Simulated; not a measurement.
# A computed series for C: response to strain

Base system: C in the diamond structure (space group Fd-3m, No. 227; a = 3.572 Å). Axes: x, y, z lie along the cube axes.

Strains are applied to the cell and any free atomic positions relax; under stress the whole cell relaxes.

Method: PBE/PAW, without spin-orbit coupling, earlier PAW set.

Notes on the quantities. energy relative to the base: free energy F.

| variant | band gap | energy relative to the base | electron mass |
|---|---|---|---|
| base | 4.13 eV | 0 meV/atom | 1.7 mₑ along k, 0.29 mₑ across (off the special points) |
| uniaxial strain ε_xx = +1.50 % | 3.91 eV | [?] | 1.5 mₑ along k, 0.29 mₑ across (off the special points) |
| uniaxial strain ε_yy = −5.82 % | 2.70 eV | +67 meV/atom | 1.5 mₑ along k, 0.29 mₑ across (off the special points) |
| uniaxial stress, 8 GPa tension along z | 4.01 eV | +1.1 meV/atom | 1.6 mₑ along k, 0.29 mₑ across (off the special points) |
| tensor shear ε_xy = +0.96 % | 4.06 eV | [?] | – |
| uniaxial stress, 5 GPa compression along x | [?] | [?] | 1.7 mₑ along k, 0.29 mₑ across (off the special points) |

Question: What belongs in the blanks?

Answer: 
- uniaxial strain ε_xx = +1.50 %, energy relative to the base: +4.1 meV/atom
- tensor shear ε_xy = +0.96 %, energy relative to the base: +3.7 meV/atom
- uniaxial stress, 5 GPa compression along x, band gap: 4.00 eV
- uniaxial stress, 5 GPa compression along x, energy relative to the base: +0.4 meV/atom

Effective masses come from finite differences of ±0.01 Å⁻¹. Along k means along the line from Γ to the band edge. Beyond what the load breaks, stability against distortions was not tested. Labels are those of the standard path for the cell's own space group.
